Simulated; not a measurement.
Rutile FeF2, treated with PBE (plane waves, hard PAW).

Settings: plane-wave cutoff 1050 eV, 8×8×12 k mesh (along the axes of the cell as run), Fermi–Dirac smearing 0.05 eV, magnetic order afm, spin-polarised with opposed moments.

Cell (relaxed at this level):

```cif
data_F4Fe2
_chemical_formula_sum 'Fe2 F4'
_space_group_name_H-M_alt 'P42/mnm'
_space_group_IT_number 136
_space_group_name_Hall '-P 4n 2n'
_cell_length_a 4.73097
_cell_length_b 4.73097
_cell_length_c 3.34982
_cell_angle_alpha 90.000
_cell_angle_beta 90.000
_cell_angle_gamma 90.000
loop_
_atom_site_label
_atom_site_type_symbol
_atom_site_symmetry_multiplicity
_atom_site_Wyckoff_symbol
_atom_site_fract_x
_atom_site_fract_y
_atom_site_fract_z
_atom_site_occupancy
Fe1 Fe 2 a 0.00000 0.00000 0.00000 1
F1 F 4 f 0.29847 0.29847 0.00000 1
```

Question: Estimate the band gap that the calculation returns.

Answer: 
band gap: 0.45 eV (on the SCF k mesh)

Measured, for comparison: band gap 3.4 eV (temperature not stated, not corrected to a static lattice; as tabulated in Kim et al. (2020), doi:10.1038/s41597-020-00723-8). Computed (rounded) less measured: band gap -2.95 eV.

Note: the magnetic order was assumed, not searched for or taken from measurement; the relaxation could not lower the start's symmetry, so the cell can be a saddle point above a distorted one.

The computed numbers hold no vibrational or temperature effects.

Computing time: around 30 core-minutes (rough).

The program is a first-principles code.
